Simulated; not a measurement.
A structure of Fe, three planes-slab (3 atoms) (started ferromagnetic) off equilibrium:

```xyz
3
Lattice="2.5500 0.0000 0.0000 -1.2750 2.2084 0.0000 0.0000 0.0000 22.0000" Properties=species:S:1:pos:R:3 pbc="T T T"
Fe     0.0000     1.4722     9.0000
Fe     1.2750     0.7361    11.0000
Fe     0.0000     0.0000    13.0000
```
Starting moments (μB, in the order of the record's atoms Fe Fe Fe): 2.4 2.4 2.4.

Method: PBE+D3(BJ) (plane waves to 420 eV, PAW). Scalar-relativistic, without spin–orbit coupling. Its k-point mesh 21×21×1, Fermi–Dirac width 0.05 eV.

Problem. What forces act on the atoms (eV/Å, in the order given)?

Solution. 
| atom | Fx | Fy | Fz |
|---|---|---|---|
| Fe1 | 0.000 | 0.000 | -0.608 |
| Fe2 | 0.000 | 0.000 | 0.000 |
| Fe3 | 0.000 | 0.000 | 0.608 |
